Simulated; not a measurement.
An input (r2SCAN, PAW, 500 eV (scalar-relativistic without spin-orbit coupling), earlier PAW set):

Input:
```yaml
crystal:
  lattice:
    - [2.5280193836, 1.4595526716, 4.3052166181]
    - [-2.5280193836, 1.4595526716, 4.3052166181]
    - [0, -2.9191053432, 4.3052166181]
  atoms:
    - { symbol: B, position: [0.0098621302, 0.6544246593, 0.0098621302] }
    - { symbol: B, position: [0.9901378698, 0.3455753407, 0.9901378698] }
    - { symbol: B, position: [0.0098621302, 0.0098621302, 0.6544246593] }
    - { symbol: B, position: [0.9901378698, 0.9901378698, 0.3455753407] }
    - { symbol: B, position: [0.6544246593, 0.0098621302, 0.0098621302] }
    - { symbol: B, position: [0.3455753407, 0.9901378698, 0.9901378698] }
    - { symbol: B, position: [0.2205042763, 0.6317648099, 0.2205042763] }
    - { symbol: B, position: [0.7794957237, 0.3682351901, 0.7794957237] }
    - { symbol: B, position: [0.2205042763, 0.2205042763, 0.6317648099] }
    - { symbol: B, position: [0.7794957237, 0.7794957237, 0.3682351901] }
    - { symbol: B, position: [0.6317648099, 0.2205042763, 0.2205042763] }
    - { symbol: B, position: [0.3682351901, 0.7794957237, 0.7794957237] }
basis: { ecutwfc: 500, ecutrho_ratio: 4, xc_grid: 4, fft_grid_basis: typed }
kpoints: { mp_grid: { grid: [7, 7, 7] } }
hamiltonian:
  xc: r2scan
  dispersion: none
  pseudopotentials: { paw: { folder: ./paw }, kind: paw }
scf: { occupations: { method: fermi_dirac, width: 0.05 }, convergence: { dr2_threshold: 0.0000000012 } }
relax: { f_tol: 0.005, max_steps: 50 }
output: { forces: true, stress: true }
checkpoint: { write: state.ck, write_every: 1000 }
```

Q: Which symmetry and how many k-points will the program report, and about how many plane waves at Γ?

A: Space group R-3m (ITA 166) with 12 operations, k-points 44 of 343, and 2409 plane waves at Γ.

Q: And the final pressure?

A: -17.01 GPa (compression positive).

The cells carry an imposed strain or load. No phonon test of stability was made. The cell was made from B (space group R-3m, No. 166) by this change: isotropic strain +3.22 %.
